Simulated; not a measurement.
```xyz
24
Lattice="3.8939 -0.0003 -0.0518 -0.0003 3.8939 -0.0518 -0.3628 -0.3628 27.2739" Properties=species:S:1:pos:R:3 pbc="T T T"
Ga    -0.3510     0.0098     4.1059
Ga     1.5562     1.3323     1.3358
Ga    -0.2691     0.0907     9.6071
Ga     1.6371     1.9969     6.8038
Ga     0.3955     0.1716    15.0751
Ga     1.7180     2.0788    12.3050
P     -0.3721     1.9404     2.6727
P     -0.2907     2.0185     8.2054
P      1.6154     0.0297     5.4548
P     -0.2126     2.0999    13.7382
P      1.6981     0.1124    10.9561
K      3.0518     2.1770    19.7155
Ta     1.1438     0.2019    17.7850
O      3.0135     0.2057    17.6369
O      1.0541     2.1519    17.6693
O      1.0573     0.2389    19.7993
K      3.0815     2.2068    23.8657
Ta     1.1139     0.2511    21.8424
O      3.0521     0.2584    21.8181
O      1.1063     2.2068    21.8150
O      1.1261     0.3078    23.8855
Ta     1.1631     0.2212    25.8998
O      3.1070     0.3105    25.9637
O      1.1590     2.2454    25.9962
```

The first 11 atoms are the substrate (GaP-zb), the rest the film (KTaO3-c).

Method: PBE (plane waves to 420 eV, PAW). No spin–orbit coupling; PBE gaps are too small against experiment. Its k-point mesh 6×6×1, Fermi–Dirac width 0.05 eV.

**Question.** From the structure, describe the contacts at the interfaces, and say whether a spin-polarised run keeps a moment.

**Answer.** A periodic stack without vacuum, cubic KTaO3 (0 0 1) on zinc-blende GaP (0 0 1) (film strained to the substrate, started from cuts of the bulks and a machine-learned relaxation; slabs Ga6P5 and K2Ta3O8, which can lie off the formulas): substrate slab Ga6P5, film K2Ta3O8, surface cells [[1, 0], [1, 1]] and [[0, 1], [-1, 0]], film strained by -3.2 and -3.2 %, outermost planes Ga/Ga and OTa/OTa as cut, which need not be the usual terminations and can put a slab off its formula.
The interface area is 15.2 Å². The period is 27.26 Å and the heights between the nearest atoms of the two slabs at the two interfaces is 2.60 and 2.60 Å. The Ga–Ta contacts across the interfaces within 1.22 times the sum of covalent radii is 2, mean 2.81 Å. The spin-polarised check at this geometry is falls back to no moment.
